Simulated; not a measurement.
Time series of an NVE run of Pd (fcc), cell Pd32, started from the crystal, held near 2 GPa [in the run: it stayed crystalline; density 11.48 g/cm³, volume +5 % from the start crystal's]. Method: PBE (plane waves, PAW). Free energies are counted from the first row's. On the run's last frame a denser k-mesh moved the forces by 0.022 eV/Å rms, the static pressure by -0.27 GPa and the free energy by -20 meV/atom, which is about how far such values are converged.

```
t (fs)  F − F0 (eV)  E_kin (eV)  P (GPa)
------  -----------  ----------  -------
0.0           0.000       1.111     1.74
112.0        -0.155       1.266     1.60
224.0        -0.155       1.265     1.57
336.0        -0.083       1.194     1.65
448.0        -0.191       1.302     1.56
560.0         0.097       1.015     1.83
672.0        -0.132       1.243     1.60
784.0        -0.224       1.335     1.52
896.0        -0.029       1.141     1.70
1008.0       -0.302       1.413     1.42
1120.0       -0.324       1.434     1.38
1232.0        0.014       1.098     1.75
1344.0       -0.041       1.153     1.72
1456.0       -0.121       1.233     1.60
1568.0        0.045       1.066     1.76
1680.0       -0.136       1.247     1.55
1792.0       -0.119       1.230     1.60
1904.0        0.087       1.025     1.80
2016.0       -0.204       1.315     1.49
2128.0        0.078       1.034     1.83
2240.0       -0.032       1.143     1.66
2352.0       -0.186       1.297     1.53
2464.0       -0.048       1.159     1.70
2576.0       -0.037       1.148     1.69
2688.0       -0.009       1.120     1.76
2800.0       -0.008       1.119     1.76
2912.0       -0.071       1.182     1.66
3024.0       -0.080       1.192     1.66
3136.0       -0.076       1.187     1.64
3248.0       -0.165       1.275     1.57
3360.0        0.018       1.093     1.76
3472.0        0.113       0.998     1.88
3584.0       -0.081       1.192     1.66
3696.0        0.208       0.904     1.92
3808.0        0.111       1.001     1.88
3920.0        0.006       1.106     1.73
4032.0        0.129       0.983     1.83
4144.0       -0.133       1.244     1.57
4256.0       -0.161       1.272     1.52
4368.0        0.080       1.031     1.79
4480.0       -0.120       1.232     1.61
4592.0       -0.050       1.161     1.68
4704.0       -0.029       1.140     1.71
4816.0       -0.184       1.294     1.56
4928.0       -0.035       1.146     1.71
5040.0        0.053       1.059     1.77
5152.0       -0.105       1.216     1.64
5264.0        0.026       1.085     1.77
5376.0        0.093       1.018     1.88
5488.0        0.148       0.964     1.90
5600.0        0.061       1.050     1.84
```

**Question.** Estimate the mean temperature and pressure of the run and judge its energy conservation.

**Answer.** With 3N − 3 = 93 degrees of freedom, T = 2⟨E_kin⟩/((3N − 3)k_B) = 296 ± 1 K over all steps; mean pressure 1.66 ± 0.01 GPa; F + E_kin drifts by 0.00 meV/atom per ps, negligible against the kinetic energy of 37 meV/atom.
